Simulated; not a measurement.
Consider CoO in the rock salt structure (space group Fm-3m, No. 225; a = 4.247 Å; ferromagnetic; relaxed with 0.1 eV smearing). Axes: x, y, z lie along the cube axes.

Method: PBE (PAW; 420 eV plane waves; without spin-orbit coupling).

The change: strain tensor (xx, yy, zz, yz, xz, xy) = (−0.48, −1.66, +0.85, −0.14, +0.33, +1.45) %; the atoms relax in the strained cell.

Task: What does the calculation give for the stress after the change?

Result: The stress (xx, yy, zz, yz, xz, xy; compression positive) comes out as (2.2, 2.8, 1.7, 0.0, 0.0, 0.2) GPa.

Stability against distortions was not tested. No Hubbard U is applied and the magnetic state is the run's own (CoO ferromagnetic); other magnetic orders, which need larger cells, were not tried and can change the gap. In its common phase, real CoO is an antiferromagnetic insulator at low temperature.
